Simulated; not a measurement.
Surface energy of the (310) surface of fcc Rh in its 1x1 cell, outermost plane spacing 0.61 Å in the ideal cut, worked from total energies, which count from the potentials' own zero.

Computed with PBEsol, at the PBE geometry (plane waves to 420 eV, PAW).

Set-up: 18 atoms, 10.3 Å thick at the start (thin: gaps and levels are the slab's own); mesh 10x6x1; 0.1 eV smearing; dipole correction on; single point; on the structure that PBE left under its start's symmetry; no spin, no spin-orbit, no U.

```
quantity                                              value
------------------------------------------  ---------------
slab, Rh18                                  -114088.3399 eV
bulk cell, Rh, on the slab's in-plane mesh    -6338.7257 eV
area of one face                                  23.194 Å²
```

Problem. What surface energy follows, as the mean over the slab's two faces?

Solution. the slab holds N = 18 bulk cells, so E(slab) − N·E(bulk) = 8.723 eV. Divided by 2A = 46.39 Å² this is 188.1 meV/Å², and with 1 eV/Å² = 16.02 J/m², γ = 3.01 J/m².
